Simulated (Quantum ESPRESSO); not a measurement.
Quantum ESPRESSO run on WS₂ (P6_3/mmc, 6 atoms in the cell): self-consistent single point

Computed with PBEsol, PseudoDojo standard norm-conserving (PBESOL) pseudopotentials (plane waves; Quantum ESPRESSO 7.5).

Input as run:

```fortran
&control
 calculation = 'scf',
 prefix = 'ws2',
 outdir = './tmp',
 pseudo_dir = './',
 tprnfor = .true.,
 tstress = .true.,
/
&system
 ibrav = 4,
 A = 3.219246106,
 C = 13.121041000,
 nat = 6,
 ntyp = 2,
 ecutwfc = 75,
 occupations = 'fixed',
 nbnd = 28,
/
&electrons
 conv_thr = 1.0d-9,
 mixing_beta = 0.7,
/
ATOMIC_SPECIES
W    183.8400  W.upf
S     32.0600  S.upf
ATOMIC_POSITIONS crystal
W     0.333333333    0.666666667    0.250000000
W     0.666666667    0.333333333    0.750000000
S     0.333333333    0.666666667    0.629800000
S     0.666666667    0.333333333    0.370200000
S     0.666666667    0.333333333    0.129800000
S     0.333333333    0.666666667    0.870200000
K_POINTS automatic
12 12 3  0 0 0
```

Output, abridged:

```
     G-vector sticks info
     --------------------
     sticks:   dense  smooth     PW     G-vecs:    dense   smooth      PW
     Sum         757     757    223                69701    69701   10927

     bravais-lattice index     =            4
     lattice parameter (alat)  =       6.0835  a.u.
     unit-cell volume          =     794.7012 (a.u.)^3
     number of atoms/cell      =            6
     number of atomic types    =            2
     number of electrons       =        52.00
     number of Kohn-Sham states=           28
     kinetic-energy cutoff     =      75.0000  Ry
     charge density cutoff     =     300.0000  Ry
     scf convergence threshold =      1.0E-09
     mixing beta               =       0.7000
     number of iterations used =            8  plain     mixing
     Exchange-correlation= PBESOL
                           (   1   4  10   8   0   0   0)

     crystal axes: (cart. coord. in units of alat)
               a(1) = (   1.000000   0.000000   0.000000 )
               a(2) = (  -0.500000   0.866025   0.000000 )
               a(3) = (   0.000000   0.000000   4.075812 )

     reciprocal axes: (cart. coord. in units 2 pi/alat)
               b(1) = (  1.000000  0.577350 -0.000000 )
               b(2) = (  0.000000  1.154701  0.000000 )
               b(3) = (  0.000000 -0.000000  0.245350 )

     ./W.upf
     Pseudo is Norm-conserving + core correction, Zval = 14.0
     Using radial grid of 1396 points,  8 beta functions with:

     ./S.upf
     Pseudo is Norm-conserving + core correction, Zval =  6.0
     Using radial grid of 1146 points,  6 beta functions with:

     atomic species   valence    mass     pseudopotential
     W                14.00   183.84000     W ( 1.00)
     S                 6.00    32.06000     S ( 1.00)

     24 Sym. Ops., with inversion, found (12 have fractional translation)

   Cartesian axes

     site n.     atom                  positions (alat units)
         1        W      tau(   1) = (  -0.0000000   0.5773503   1.0189529  )
         2        W      tau(   2) = (   0.5000000   0.2886751   3.0568588  )
         3        S      tau(   3) = (  -0.0000000   0.5773503   2.5669462  )
         4        S      tau(   4) = (   0.5000000   0.2886751   1.5088655  )
         5        S      tau(   5) = (   0.5000000   0.2886751   0.5290404  )
         6        S      tau(   6) = (  -0.0000000   0.5773503   3.5467714  )

     number of k points=    38
                       cart. coord. in units 2pi/alat
        k(    1) = (   0.0000000   0.0000000   0.0000000), wk =   0.0046296
        k(    2) = (   0.0000000   0.0000000   0.0817833), wk =   0.0092593
        k(    3) = (   0.0000000   0.0962250   0.0000000), wk =   0.0277778
   [... 35 lines left out ...]

     Dense  grid:    69701 G-vectors     FFT dimensions: (  36,  36, 144)

     Initial potential from superposition of free atoms

     starting charge      51.9989, renormalised to      52.0000

     Self-consistent Calculation

     iteration #  1     ecut=    75.00 Ry     beta= 0.70
     Davidson diagonalization with overlap
     ethr =  1.00E-02,  avg # of iterations =  2.0

     Threshold (ethr) on eigenvalues was too large:
     Diagonalizing with lowered threshold

     Davidson diagonalization with overlap
     ethr =  2.95E-04,  avg # of iterations =  4.0

     total energy              =    -391.79058058 Ry
     estimated scf accuracy    <       0.18101117 Ry

     iteration #  2     ecut=    75.00 Ry     beta= 0.70
     Davidson diagonalization with overlap
     ethr =  3.48E-04,  avg # of iterations =  3.5

     total energy              =    -391.81008285 Ry
     estimated scf accuracy    <       0.13740149 Ry

     iteration #  3     ecut=    75.00 Ry     beta= 0.70
     Davidson diagonalization with overlap
     ethr =  2.64E-04,  avg # of iterations =  3.9

     total energy              =    -391.83777913 Ry
     estimated scf accuracy    <       0.05524624 Ry

   [... 6 blocks of this kind left out ...]

     iteration # 10     ecut=    75.00 Ry     beta= 0.70
     Davidson diagonalization with overlap
     ethr =  2.05E-10,  avg # of iterations =  5.0

     total energy              =    -391.84888261 Ry
     estimated scf accuracy    <       0.00000011 Ry

     iteration # 11     ecut=    75.00 Ry     beta= 0.70
     Davidson diagonalization with overlap
     ethr =  2.04E-10,  avg # of iterations =  2.3

     End of self-consistent calculation

          k = 0.0000 0.0000 0.0000 (  8787 PWs)   bands (ev):

   -64.6768 -64.6768 -28.8802 -28.8801 -28.7504 -28.7504 -28.7504 -28.7504
    -5.2259  -5.1195  -3.6982  -3.4914   2.8691   3.4918   6.5852   6.5852
     6.5914   6.5914   6.6409   7.7658   7.7658   7.7883   7.7883   8.2113
     9.0268   9.8772  12.1700  12.1721

          k = 0.0000 0.0000 0.0818 (  8786 PWs)   bands (ev):

   -64.6768 -64.6768 -28.8802 -28.8801 -28.7504 -28.7504 -28.7504 -28.7504
    -5.2014  -5.1484  -3.6449  -3.5417   3.0047   3.3114   6.5867   6.5867
     6.5898   6.5898   6.9671   7.6836   7.7714   7.7714   7.7827   7.7827
     9.3964   9.7572  12.1696  12.1705

   [... 36 blocks of this kind left out ...]

     highest occupied, lowest unoccupied level (ev):     9.8772   11.0760

!    total energy              =    -391.84888262 Ry
     estimated scf accuracy    <          5.6E-10 Ry

     The total energy is the sum of the following terms:
     one-electron contribution =    -202.01264509 Ry
     hartree contribution      =     119.06536001 Ry
     xc contribution           =     -90.98949625 Ry
     ewald contribution        =    -217.91210131 Ry

     convergence has been achieved in  11 iterations

     Forces acting on atoms (cartesian axes, Ry/au):

     atom    1 type  1   force =     0.00000000    0.00000000    0.00000000
     atom    2 type  1   force =    -0.00000000   -0.00000000    0.00000000
     atom    3 type  2   force =     0.00000000    0.00000000    0.02573193
     atom    4 type  2   force =     0.00000000   -0.00000000   -0.02573193
     atom    5 type  2   force =    -0.00000000    0.00000000    0.02573193
     atom    6 type  2   force =     0.00000000   -0.00000000   -0.02573193

     Total force =     0.051464     Total SCF correction =     0.000022

          total   stress  (Ry/bohr**3)                   (kbar)     P=      -74.09
  -0.00054753  -0.00000000  -0.00000000          -80.54       -0.00       -0.00
  -0.00000000  -0.00054753   0.00000000           -0.00      -80.54        0.00
   0.00000000   0.00000000  -0.00041588            0.00        0.00      -61.18

   JOB DONE.
```

The run converged in 11 iterations.

The starting cell comes from a database of computed structures (which also holds hypothetical and non-ambient phases and stackings), without a prior relaxation at this level. Its lattice was rescaled by a random factor within 2.5 % of one. Spin-orbit coupling is off. With a pressure of about -7 GPa the cell is away from its equilibrium volume at this level.

Cost on one core of a shared machine: roughly 5 min.
